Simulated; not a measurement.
Step 1 of the relaxation of Bi on the S site in zinc-blende ZnS, charge −1: positions (Å) and forces (eV/Å). The numbers are results of PBE, PAW (plane waves to 420 eV), not measurements. 2×2×2 shifted k-points, no spin polarisation. The relaxation began from host sites, with small random moves. Other starts of this defect can end lower.

```
64
Lattice="10.8872 0.0000 0.0000 0.0000 0.0000 -10.8872 0.0000 10.8872 0.0000" Properties=species:S:1:pos:R:3:forces:R:3 pbc="T T T"
Zn     0.0070    -0.0041    -0.0038   -0.1934    0.1202   -0.1224
Zn    -0.0275     2.6946    -2.7677   -0.3360   -0.7902   -0.3640
Zn     2.7397     2.6780     0.0370    0.5549   -0.6853    0.4918
Zn     2.7194     0.0086    -2.7230    0.0176   -0.0656    0.0905
Bi     1.3579     4.1360    -1.3336   -0.7988   -1.8566    0.5555
S      1.4088     1.3322    -4.1046   -0.4699   -0.2113   -0.2095
S      4.0395     1.3355    -1.3279    0.7283   -0.2103   -0.2516
S      4.0589     4.0319    -4.0615    0.5377    0.3586   -0.5437
Zn    -0.0500     5.4736     0.0141   -1.1609    0.8732    1.3574
Zn     0.0087     8.1665    -2.7199    0.0131   -0.1247    0.0092
Zn     2.7188     8.1739     0.0003    0.1522   -0.1796   -0.1291
Zn     2.7114     5.3871    -2.7045    1.9737    1.9517   -1.7925
S      1.3637     9.5248    -1.3525   -0.0528    0.0049   -0.1973
S      1.3267     6.7575    -4.0678    0.4153    0.6710   -0.3980
S      4.1422     6.8098    -1.3556   -0.2130    0.3056   -0.1425
S      4.0802     9.5336    -4.0782    0.0616   -0.1033   -0.0360
Zn     0.0001    -0.0088    -5.4418    0.1720    0.0421    0.0067
Zn     0.0037     2.7249    -8.1730    0.0579   -0.0793   -0.1936
Zn     2.7172     2.7146    -5.4406    0.0183    0.0301   -0.0603
Zn     2.7258     0.0013    -8.1574   -0.0941   -0.0551   -0.0970
S      1.3569     4.0907    -6.8057    0.0305   -0.0798   -0.0763
S      1.3885     1.3218    -9.5624   -0.2917   -0.1378    0.7498
S      4.0851     1.3554    -6.8112    0.0073    0.0533   -0.0061
S      4.0573     4.0717    -9.5795    0.6328    0.0769    0.8909
Zn    -0.0008     5.4475    -5.4355   -0.1581   -0.1703    0.0619
Zn     0.0090     8.1647    -8.1659    0.0752   -0.0008   -0.0258
Zn     2.7246     8.1652    -5.4350   -0.2533   -0.1404    0.1406
Zn     2.7264     5.4407    -8.1725   -0.0966    0.0605   -0.2344
S      1.3698     9.5253    -6.8049   -0.0448   -0.0593    0.0226
S      1.3306     6.8315    -9.5704    0.1810    0.1442    0.7264
S      4.0815     6.8017    -6.7960    0.0121   -0.0119   -0.0701
S      4.0862     9.5259    -9.5345    0.0197   -0.0220    0.1448
Zn     5.4379     0.0065    -0.0026    0.0321   -0.0360   -0.1331
Zn     5.4387     2.7202    -2.7144   -0.1226   -0.1322    0.1680
Zn     8.1642     2.7186    -0.0083   -0.1490    0.0514   -0.0242
Zn     8.1728    -0.0040    -2.7187   -0.0862   -0.0052    0.0811
S      6.8086     4.0868    -1.3677   -0.1299   -0.0597    0.0702
S      6.7988     1.3626    -4.0759   -0.0198   -0.1231   -0.0768
S      9.4687     1.3776    -1.3583    0.2311   -0.5604   -0.0900
S      9.5304     4.0231    -4.0771   -0.4880    0.4818   -0.5253
Zn     5.4379     5.4475     0.0058    0.0318   -0.0842   -0.0512
Zn     5.4506     8.1623    -2.7265   -0.0346    0.0628    0.1316
Zn     8.1650     8.1568    -0.0027    0.1159   -0.1218   -0.2270
Zn     8.1590     5.4404    -2.7163    0.1568   -0.1090   -0.1131
S      6.8078     9.5179    -1.3610    0.0144    0.0644   -0.0059
S      6.7980     6.8053    -4.0765    0.1149   -0.0417   -0.1467
S      9.5585     6.7578    -1.3806   -0.8050    0.8458    0.0197
S      9.5280     9.5200    -4.0889   -0.0189    0.0205    0.0566
Zn     5.4384     0.0030    -5.4503    0.0233    0.0155    0.0977
Zn     5.4471     2.7141    -8.1623   -0.0959    0.2691   -0.1361
Zn     8.1660     2.7247    -5.4351   -0.0258    0.0217   -0.0274
Zn     8.1636     0.0072    -8.1603    0.0381   -0.0185   -0.0790
S      6.8120     4.0835    -6.7995   -0.0913   -0.0322   -0.0320
S      6.8028     1.3672    -9.5325   -0.0319   -0.1087    0.0808
S      9.5337     1.3580    -6.8003   -0.0373   -0.0304   -0.0343
S      9.4734     4.0548    -9.5312    0.0918    0.2009    0.4155
Zn     5.4481     5.4359    -5.4445   -0.1323   -0.2129    0.1571
Zn     5.4378     8.1703    -8.1701   -0.0016   -0.0695   -0.0352
Zn     8.1649     8.1695    -5.4516   -0.0092   -0.0901    0.0899
Zn     8.1727     5.4416    -8.1702   -0.0487   -0.1029    0.0193
S      6.8031     9.5187    -6.7998   -0.0205    0.0831   -0.0624
S      6.8067     6.7958    -9.5251    0.0021    0.0653    0.0807
S      9.5184     6.8028    -6.8005    0.0576    0.0051   -0.0509
S      9.5250     9.5206    -9.5331   -0.0591    0.0420    0.0841
```

The cell's energy here lies 1.15 eV above the relaxed end, reached after 4 steps.
